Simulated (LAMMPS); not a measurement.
An MD run on Pt (fcc), 4000 atoms, at 1840 K and 0 GPa, heated as the crystal.

Method: classical MD, pair style eam, the elements' _u3.eam files (universal-3 set of Foiles, Baskes and Daw); code LAMMPS.

```tsv
r (Å)	g(r)
1.940	0.001
1.980	0.002
2.020	0.005
2.060	0.014
2.100	0.026
2.140	0.053
2.180	0.090
2.220	0.169
2.260	0.260
2.300	0.409
2.340	0.607
2.380	0.827
2.420	1.12
2.460	1.42
2.500	1.73
2.540	2.05
2.580	2.34
2.620	2.56
2.660	2.68
2.700	2.78
2.740	2.80
2.780	2.73
2.820	2.66
2.860	2.49
2.900	2.32
2.940	2.15
2.980	1.96
3.020	1.72
3.060	1.56
3.100	1.36
3.140	1.22
3.180	1.07
3.220	0.916
3.260	0.818
3.300	0.728
3.340	0.650
3.380	0.599
3.420	0.549
3.460	0.488
3.500	0.481
3.540	0.458
3.580	0.460
3.620	0.443
3.660	0.456
3.700	0.458
3.740	0.471
3.780	0.477
3.820	0.488
3.860	0.506
3.900	0.525
3.940	0.533
3.980	0.547
4.020	0.577
4.060	0.588
4.100	0.601
4.140	0.628
4.180	0.658
4.220	0.685
4.260	0.701
4.300	0.751
4.340	0.782
4.380	0.842
4.420	0.892
4.460	0.962
4.500	1.04
4.540	1.10
4.580	1.18
4.620	1.23
4.660	1.31
4.700	1.37
4.740	1.40
4.780	1.44
4.820	1.47
4.860	1.46
4.900	1.48
4.940	1.47
4.980	1.44
5.020	1.41
5.060	1.37
5.100	1.33
5.140	1.29
5.180	1.24
5.220	1.20
5.260	1.15
5.300	1.10
5.340	1.07
5.380	1.04
5.420	1.01
5.460	0.993
5.500	0.972
5.540	0.957
5.580	0.919
5.620	0.912
5.660	0.896
5.700	0.891
5.740	0.878
5.780	0.867
5.820	0.879
5.860	0.869
5.900	0.879
5.940	0.864
5.980	0.880
6.020	0.879
```

Read from the full data:
- state found: crystal; about 5% of the atoms moved in 30 ps, but no steady diffusion set in
- first peak of g(r): 2.73 Å, height 2.8
- coordination number: 13.0 (counted to 3.66 Å)

Caution: this crystal lies over the melting point of about 1540 K that EAM-type universal-3 set of Foiles, Baskes and Daw gives, so it is superheated.
